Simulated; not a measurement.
**KNbO3, carrier doping**

The parent structure is KNbO3 (space group P4mm, No. 99).

Space group P4mm (No. 99); a = b = 3.975 Å, c = 4.108 Å, α = β = γ = 90.00°

| atom | site | symmetry | x | y | z |
|---|---|---|---|---|---|
| Nb | 1b | 4mm | 0.5000 | 0.5000 | 0.4524 |
| K | 1a | 4mm | 0.0000 | 0.0000 | 0.9353 |
| O | 1b | 4mm | 0.5000 | 0.5000 | 0.9016 |
| O | 2c | 2mm. | 0.0000 | 0.5000 | 0.4084 |

Carriers are added at fixed cell with a uniform background; the Fermi–Dirac width is that of 300 K.

Method: r2SCAN/PAW, spin-orbit coupling left out.

Notes on the quantities. Fermi level from band edge: Fermi level relative to the doped band's edge (positive inside the band; to 0.05 eV).

| electron density (10^21 cm⁻³) | Fermi level from band edge (eV) |
|---|---|
| 2 | 0.60 |
| 3 | ? |
| 7 | 0.75 |
| 10 | 0.90 |

Task: Fit E_F = C n^s, fitted as a line in log–log form (a parabolic band gives s = 2/3) to the rows shown and predict the withheld row.

Result: Least squares on the printed values gives C = 0.50 eV, s = 0.23 (largest residual 0.04 eV); this predicts 0.65 eV, and the run gives 0.60 eV, in agreement.

Carriers are added with a uniform compensating background; total energy and stress of such cells depend on the potential's zero and are not compared; many-body gap narrowing is missing at this level. No phonon test of stability was made. This is not the structure that KNbO3 has at room temperature and ambient pressure.
